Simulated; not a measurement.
**What strain tensor (xx, yy, zz, yz, xz, xy) = (−1.61, −0.14, +0.64, +0.58, +0.52, +1.78) % does to SnSe**

The reference is SnSe in the rock salt structure (space group Fm-3m, No. 225; a = 6.061 Å; a model cell). Axes: x, y, z lie along the cube axes.

The change: the symmetric strain tensor [-0.0161 0.0178 0.0051; 0.0178 -0.0014 0.0057; 0.0051 0.0057 0.0064], atoms relaxed at fixed cell.

All numbers come from PBE, without spin-orbit coupling. Settings: 9×9×9 k-points, 0.05 eV Fermi–Dirac smearing.

| quantity | base | changed | shift |
|---|---|---|---|
| volume per atom | 27.83 Å³ | 27.51 Å³ | -0.32 Å³ |
| space group | Fm-3m (No. 225) | P-1 (No. 2) | – |
| shortest interatomic distance | 3.030 Å | 2.982 Å | -0.048 Å |
| energy relative to the base (free energy F) | 0 meV/atom | +5.7 meV/atom | +5.7 meV/atom |
| pressure (mean of the normal stresses, compression positive) | 0.0 GPa | 0.6 GPa | +0.6 GPa |
| band gap (uncertain: the edges found look like a band crossing or inverted bands; the changed cell) | zero | 0.27 eV | – |
| stress (xx, yy, zz, yz, xz, xy; compression positive) (rough) | – | (2.1, 0.3, -0.6, -0.2, -0.2, -0.7) GPa | – |

Final structure:

```
CELL_PARAMETERS angstrom
      0.06940     3.04362     3.06726
      2.99725     0.07122     3.06544
      3.03544     3.07999     0.03303
ATOMIC_POSITIONS crystal
  Sn 0.50000 0.50000 0.50000
  Se 0.00000 0.00000 0.00000
```

Without a gap, meshes like the base's 9×9×9 leave anisotropic stresses uncertain by several tenths of a GPa, and small strain energies with them. Whether these cells are dynamically stable was not tested. The base started in P3_121 and relaxed to Fm-3m at this level. The final runs are not spin-polarised. Gaps under 0.05 eV, about the width of the smearing, are given as zero. A zero or small gap of SnSe can be the functional's error rather than a property of the material.
